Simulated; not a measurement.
## Effect of 7 layers on AlRu

Start from AlRu in the CsCl type structure (space group Pm-3m, No. 221; a = 3.004 Å). Axes: x, y, z lie along the cube axes.

Modification: a free-standing slab of 7 layers (14 atoms, 2 a layer) is cut normal to [110], with 15 Å of vacuum and the in-plane cell held at bulk.

All numbers come from an electronic-structure code, PBE, PAW, cutoff 420 eV, scalar-relativistic without spin-orbit coupling. Γ-centred 15×11×1 mesh, Fermi–Dirac width 0.05 eV, for the changed cell.

| quantity | base | changed | shift |
|---|---|---|---|
| layer's space group (with vacuum) | – | Pmmm (No. 47) | – |
| shortest interatomic distance | 2.601 Å | 2.583 Å | -0.018 Å |
| band gap | zero | zero | – |
| excess energy per area of both faces (slab less bulk energy over the cell's area: twice a surface energy) (uncertain by up to 0.2 J/m²) | – | 4.5 J/m² | – |
| thickness between the outermost nuclei | – | 12.70 Å | – |
| change of the spacing d12 from its bulk value of 2.124 Å | – | -0.7 % | – |
| change of the spacing d23 from its bulk value of 2.124 Å | – | -0.5 % | – |

The excess energy carries the mismatch between the slab's and the bulk's meshes. Stability against distortions was not tested. The final runs are not spin-polarised.
